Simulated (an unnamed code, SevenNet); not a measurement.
For LaBr3 (P6₃/m, No. 176), the machine-learned potential SevenNet-l3i5 (trained on PBE and PBE+U data) gives:

```
Quantity              Result
-------------------  -------
lattice parameter a  8.157 Å
lattice parameter c  4.499 Å
```

### Question
What does r²SCAN (PAW; the unnamed code) give for the same quantities?

### Answer

- lattice constant a: 8.073 Å (shrinks by 1.0 %)
- lattice parameter c: 4.514 Å (goes up by 0.3 %)

Changes are worked out from the printed values.

Unless a cell is named, each level is at its own relaxed cell (SevenNet-l3i5 32.41, r²SCAN 31.85 Å³/atom).

The unnamed code's density-functional and Hartree–Fock values are scalar-relativistic unless marked +SOC, with PAW data made under PBE.
